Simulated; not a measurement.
System: antifluorite K2Te. Method: r²SCAN-D4 (PAW).

Numerical settings: plane-wave cutoff 560 eV, 8×8×8 k mesh, Fermi–Dirac smearing 0.01 eV, scalar-relativistic PAW data made under PBE.

Cell (relaxed at this level):

```cif
data_K8Te4
_chemical_formula_sum 'K8 Te4'
_space_group_name_H-M_alt 'Fm-3m'
_space_group_IT_number 225
_space_group_name_Hall '-F 4 2 3'
_cell_length_a 8.15284
_cell_length_b 8.15284
_cell_length_c 8.15284
_cell_angle_alpha 90.000
_cell_angle_beta 90.000
_cell_angle_gamma 90.000
loop_
_atom_site_label
_atom_site_type_symbol
_atom_site_symmetry_multiplicity
_atom_site_Wyckoff_symbol
_atom_site_fract_x
_atom_site_fract_y
_atom_site_fract_z
_atom_site_occupancy
K1 K 8 c 0.25000 0.25000 0.25000 1
Te1 Te 4 a 0.00000 0.00000 0.00000 1
```
(The calculation used a cell of 3 atoms; values per cell refer to that cell.)

Give the computed band gap and smallest direct gap on the k points sampled.


* **band gap**: 2.62 eV
* **smallest direct gap on the k points sampled**: 2.67 eV

Note: the relaxation could not lower the start's symmetry, so the cell can be a saddle point above a distorted one.

Spin–orbit coupling is not included; with these elements it can move the gap by several tenths of an eV or more.

The computed numbers hold no vibrational or temperature effects.

The program is a first-principles code.
